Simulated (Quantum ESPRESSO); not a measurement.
Several settings converged on LiI (Fm-3m, 2 atoms in the cell)

```
CELL_PARAMETERS angstrom
      0.00000     3.02505     3.02505
      3.02505     0.00000     3.02505
      3.02505     3.02505     0.00000
ATOMIC_POSITIONS crystal
  Li 0.00000 0.00000 0.00000
  I  0.50000 0.50000 0.50000
```

Base method: PBE, SSSP 1.1.2 efficiency (PBE) pseudopotentials (plane waves; Quantum ESPRESSO).

Base settings: ecutwfc = 40 Ry; ecutrho = 320 Ry; occupations = smearing; smearing = fd; degauss = 0.0036749 Ry; potentials = {Li: li_pbe_v1.4.uspp.F.UPF, I: I.pbe-n-kjpaw_psl.0.2.UPF}; K_POINTS = automatic 7 7 7 0 0 0; conv_thr = 1e-08 Ry; mixing_beta = 0.4.

**Zone-centre phonons against the SCF threshold**

In this ladder: occupations = fixed; smearing = default; degauss = default; nbnd = 9; ph.x.tr2_ph = 1e-14; ph.x.fildyn = dyn.G; ph.x.epsil = true; dynmat.x.fildyn = dyn.G; dynmat.x.asr = crystal.

The mesh stays at the base's, so the ladder's end is converged at best in this setting alone.

Frequencies are those of the unrelaxed cell, without the LO-TO term of polar crystals.

Only quantities that move along the ladder and can be compared are tabulated.

| conv_thr | highest zone-centre frequency (cm⁻¹) |
|---|---|
| 7.3e-05 Ry | 171.1 |
| 7.3e-07 Ry | 102.0 |
| 7.3e-09 Ry | 107.1 |
| 7.3e-11 Ry | 106.3 |
| 7.3e-13 Ry | 106.4 |

Coarsest conv_thr that holds the highest zone-centre frequency within 1 cm⁻¹ of the last step, with all finer ones: 7.3e-09 Ry; the step before is off by 4.4 cm⁻¹.

**The dielectric constant against shifted meshes**

In this ladder: occupations = fixed; smearing = default; degauss = default; nbnd = 9; ph.x.tr2_ph = 1e-14; ph.x.trans = false; ph.x.epsil = true; ph.x.zeu = true.

Only quantities that move along the ladder and can be compared are tabulated.

```tsv
K_POINTS	largest Born charge (mean of the diagonal) (e)	mean ε∞
automatic 3 3 3 1 1 1	1.342	4.159
automatic 5 5 5 1 1 1	1.332	4.116
automatic 7 7 7 1 1 1	1.332	4.116
automatic 11 11 11 1 1 1	1.332	4.116
automatic 14 14 14 1 1 1	1.332	4.116
```

Coarsest K_POINTS that holds the mean ε∞ within 0.01 of the last step, with all finer ones: automatic 5 5 5 1 1 1; the step before is off by 0.043.

Coarsest K_POINTS that holds the largest Born charge (mean of the diagonal) within 0.005 e of the last step, with all finer ones: automatic 5 5 5 1 1 1; the step before is off by 0.010 e.

On the base run: the starting cell has typed, rounded lattice constants, without a prior relaxation at this level. Its lattice was rescaled by up to half a per cent.
